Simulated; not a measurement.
The reference is AlN in the wurtzite structure (space group P6_3mc, No. 186; a = 3.130 Å, c = 5.018 Å). Axes: x lies along a and z along c of the hexagonal cell.

The values are results of PBE (PAW; 420 eV plane waves; no spin-orbit coupling), not measurements.

Strains are applied to the cell and any free atomic positions relax; under biaxial strain the out-of-plane vector relaxes too.

One change was made to it. Results:

| quantity | base | after |
|---|---|---|
| band gap | 4.03 eV | 3.97 eV |
| valence-band top at Γ (three highest levels, from the VBM) | 0.00, -0.20, -0.20 eV | 0.00, -0.20, -0.38 eV |
| gap character | direct at Γ | direct at Γ |
| pressure (mean of the normal stresses, compression positive) | 0.00 GPa | 0.18 GPa |

**Question.** Which change produced these results?
(A) biaxial strain +3.07 %, plane normal [001], relaxed out of plane
(B) strain tensor (xx, yy, zz, yz, xz, xy) = (+0.92, −0.57, −0.47, −0.69, +1.22, −0.91) %
(C) biaxial strain −2.24 %, plane normal [001], relaxed out of plane
(D) isotropic strain −1.36 %

**Answer.** B, strain tensor (xx, yy, zz, yz, xz, xy) = (+0.92, −0.57, −0.47, −0.69, +1.22, −0.91) %. For comparison, the band gap in the other runs: isotropic strain −1.36 % gives 4.39 eV; biaxial strain −2.24 %, plane normal [001], relaxed out of plane gives 4.38 eV; biaxial strain +3.07 %, plane normal [001], relaxed out of plane gives 3.43 eV.

No phonon test of stability was made. k-point labels follow each cell's own Brillouin zone.
